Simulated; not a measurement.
For LaF₃ (P6₃/mmc, No. 194, 8 atoms in the cell; start mp-8354; a measured phase of this formula has another space group), PBEsol (PAW) gives:

```
Item                   Value
-------------------  -------
lattice parameter a  4.129 Å
lattice parameter c  7.287 Å
```

Question: What does r²SCAN-D4 (PAW) give for the same quantities?

Answer: 
- lattice constant a: 4.151 Å (grows by 0.5 %)
- lattice parameter c: 7.329 Å (increases by 0.6 %)

Changes are worked out from the printed values.

Unless a cell is named, each level is at its own relaxed cell (PBEsol 13.45, r²SCAN-D4 13.67 Å³/atom).

Caveats: the relaxation could not lower the start's symmetry, so the cell can be a saddle point above a distorted one (PBEsol, r²SCAN-D4). The program's density-functional and Hartree–Fock values are scalar-relativistic unless marked +SOC, with PAW data made under PBE.

A start named mp-… is a Materials Project structure, which need not be a measured phase.
